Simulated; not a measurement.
A structure of (Mg,Cd)S alloy cell CdMgS2 (zinc blende start) off equilibrium:

```
CELL_PARAMETERS angstrom
      0.00000     5.82404     5.82404
      5.82420    -0.00048     5.82453
      5.82420     5.82453    -0.00048
ATOMIC_POSITIONS crystal
  Mg 0.00072 0.99928 0.99928
  Mg 0.00228 0.99989 0.49989
  Cd 0.00338 0.49989 0.99989
  Mg 0.00072 0.49928 0.49928
  Cd 0.49841 0.00159 0.00159
  Cd 0.49684 0.99989 0.49989
  Mg 0.49794 0.49989 0.99989
  Cd 0.49841 0.50159 0.50159
  S  0.11774 0.11782 0.13222
  S  0.11546 0.12820 0.62820
  S  0.12814 0.62820 0.12820
  S  0.11774 0.63223 0.61782
  S  0.63221 0.13222 0.11782
  S  0.63680 0.12110 0.62110
  S  0.62100 0.62110 0.12110
  S  0.63221 0.61782 0.63222
```

These are PBE (plane waves to 420 eV, PAW) values and carry that method's errors. Spin–orbit coupling is left out. Its k-point mesh 4×4×4, Fermi–Dirac width 0.01 eV.

### Question
What forces act on the atoms (eV/Å, in the order given), and what is the pressure?

### Answer
```csv
atom,Fx,Fy,Fz
Mg1,-0.015,0.000,0.000
Mg2,0.001,0.002,0.002
Cd3,0.003,-0.067,-0.067
Mg4,-0.015,0.000,0.000
Cd5,-0.058,0.000,0.000
Cd6,0.003,0.067,0.067
Mg7,0.001,-0.002,-0.002
Cd8,-0.058,0.000,0.000
S9,0.003,-0.008,0.049
S10,0.022,-0.007,-0.007
S11,0.022,0.007,0.007
S12,0.003,0.049,-0.008
S13,0.003,0.008,-0.049
S14,0.041,-0.066,-0.066
S15,0.041,0.066,0.066
S16,0.003,-0.049,0.008
```

Pressure: -0.41 GPa.
